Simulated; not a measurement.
BaTiO3/NaTaO3 cubic perovskite (001) superlattice Ba4Na4Ta3Ti5O24 on BaTiO3, with like interfaces (BaTiO3 and NaTaO3 held in this type, which need not be the stable form; untilted and non-polar, as the cell's symmetry holds it, where a distortion can lie lower)

A (001) superlattice of 4 unit cells of BaTiO3 and 4 of NaTaO3 (both in the cubic perovskite type), in-plane lattice that of BaTiO3; the last plane of NaTaO3 is replaced by that of BaTiO3, so both interfaces are alike. Ti in place of one Ta leaves the cell one electron short of filled bands (an odd count, 319 in the run), so it is hole-doped and metallic by its composition, which says nothing of the gaps of the two compounds; the cell holds Ba4O24Ti5Na4Ta3 (BaTiO3 and NaTaO3 held in this type, which need not be the stable form; untilted and non-polar, as the cell's symmetry holds it, where a distortion can lie lower).

Calculation: PBE (plane waves to 420 eV, PAW). Spin–orbit coupling is left out; the runs are not spin-polarised. Its k-point mesh 9×9×1, Fermi–Dirac width 0.05 eV.

```
Item                                                                                                                                                                                    Result
-------------------------------------------------------------------------  -------------------------------------------------------------------------------------------------------------------
period                                                                                                                                                                                 31.96 Å
in-plane lattice vector                                                                                                                                                                4.019 Å
strain of bulk NaTaO3 held on this lattice, in plane and along the normal                                                                                                +1.06 %, then -0.34 %
PBE gap of the superlattice by band count                                                                                            none or nearly none, so that it is metallic at this level
band offsets                                                               not given, since the middle of a layer isn't like its bulk (the averaged potential bends, or planes rumple or pair)
```

```yaml
crystal:
  lattice:
    - [4.01929, 0.00000, 0.00000]
    - [0.00000, 4.01929, 0.00000]
    - [0.00000, 0.00000, 31.95688]
  atoms:
    - { symbol: Ba, position: [0.00000, 0.00000, 0.06181] }
    - { symbol: O, position: [0.50000, 0.50000, 0.06518] }
    - { symbol: Ti, position: [0.50000, 0.50000, 0.12473] }
    - { symbol: O, position: [0.50000, 0.00000, 0.12695] }
    - { symbol: O, position: [0.00000, 0.50000, 0.12695] }
    - { symbol: Ba, position: [0.00000, 0.00000, 0.18933] }
    - { symbol: O, position: [0.50000, 0.50000, 0.19063] }
    - { symbol: Ti, position: [0.50000, 0.50000, 0.25279] }
    - { symbol: O, position: [0.50000, 0.00000, 0.25279] }
    - { symbol: O, position: [0.00000, 0.50000, 0.25279] }
    - { symbol: Ba, position: [0.00000, 0.00000, 0.31625] }
    - { symbol: O, position: [0.50000, 0.50000, 0.31496] }
    - { symbol: Ti, position: [0.50000, 0.50000, 0.38085] }
    - { symbol: O, position: [0.50000, 0.00000, 0.37863] }
    - { symbol: O, position: [0.00000, 0.50000, 0.37863] }
    - { symbol: Ba, position: [0.00000, 0.00000, 0.44377] }
    - { symbol: O, position: [0.50000, 0.50000, 0.44041] }
    - { symbol: Ti, position: [0.50000, 0.50000, 0.50854] }
    - { symbol: O, position: [0.50000, 0.00000, 0.50502] }
    - { symbol: O, position: [0.00000, 0.50000, 0.50502] }
    - { symbol: Na, position: [0.00000, 0.00000, 0.56306] }
    - { symbol: O, position: [0.50000, 0.50000, 0.56687] }
    - { symbol: Ta, position: [0.50000, 0.50000, 0.62872] }
    - { symbol: O, position: [0.50000, 0.00000, 0.62908] }
    - { symbol: O, position: [0.00000, 0.50000, 0.62908] }
    - { symbol: Na, position: [0.00000, 0.00000, 0.69014] }
    - { symbol: O, position: [0.50000, 0.50000, 0.69082] }
    - { symbol: Ta, position: [0.50000, 0.50000, 0.75279] }
    - { symbol: O, position: [0.50000, 0.00000, 0.75279] }
    - { symbol: O, position: [0.00000, 0.50000, 0.75279] }
    - { symbol: Na, position: [0.00000, 0.00000, 0.81545] }
    - { symbol: O, position: [0.50000, 0.50000, 0.81476] }
    - { symbol: Ta, position: [0.50000, 0.50000, 0.87686] }
    - { symbol: O, position: [0.50000, 0.00000, 0.87650] }
    - { symbol: O, position: [0.00000, 0.50000, 0.87650] }
    - { symbol: Na, position: [0.00000, 0.00000, 0.94252] }
    - { symbol: O, position: [0.50000, 0.50000, 0.93872] }
    - { symbol: Ti, position: [0.50000, 0.50000, 0.99704] }
    - { symbol: O, position: [0.50000, 0.00000, 0.00057] }
    - { symbol: O, position: [0.00000, 0.50000, 0.00057] }
```
